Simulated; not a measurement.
## Computed paths: O vacancy in spinel ZnGa2O4, charge state +2

System: O vacancy in spinel ZnGa2O4 (charge state +2). Calculation: PBE, PAW (plane waves to 420 eV).

56-site cell at the relaxed PBE lattice, the Γ point alone, smearing 0.01 eV, spin-restricted, no finite-size correction. Static, classical nuclei. The charge state is imposed; whether it is stable for some Fermi level was not computed. Forms of the defect that were not tried may lie lower.

Barriers: single points on a 2×2×2 k-point mesh shifted by half a step at the bands' geometries (they differ from the bands' own by up to 0.06 eV, and are uncertain by about as much).

```
Route                                                   Start site over the lowest site run (eV)  Hop (Å)  Forward barrier (eV)  Backward barrier (eV)                 Neighbours at the start    Neighbours at the saddle                        Saddle order  Forward, on the band's own sampling (eV)
------------------------------------------------------  ----------------------------------------  -------  --------------------  ---------------------  --------------------------------------  --------------------------  ----------------------------------  ----------------------------------------
one O atom jumps into the vacancy from a nearby O site                                      0.00     2.90                  1.15                   1.15  Ga at 1.99, 2 Ga at 2.03; Zn at 1.99 Å  Ga at 1.86; 2 Zn at 2.08 Å  not checked, on a symmetry element                                      1.13
one O atom jumps into the vacancy from a nearby O site                                      0.00     2.54                  1.56                   1.56  2 Ga at 1.96, Ga at 2.06; Zn at 2.08 Å              2 Ga at 1.77 Å  not checked, on a symmetry element                                      1.50
one O atom jumps into the vacancy from a nearby O site                                      0.00     3.30                  2.55                   2.55  2 Ga at 2.01, Ga at 2.02; Zn at 1.90 Å  2 Ga at 2.13; Zn at 1.81 Å  not checked, on a symmetry element                                      2.55
```

Paths come from nudged elastic bands with a climbing image. Of the routes that converged and passed our checks, the lowest saddle point lies 1.15 eV above the lowest of the sites run (one O atom jumps into the vacancy from a nearby O site); other sites, such as split forms, and other routes may lie lower. A band can be held on a symmetry element, so unchecked saddle points there may be too high.
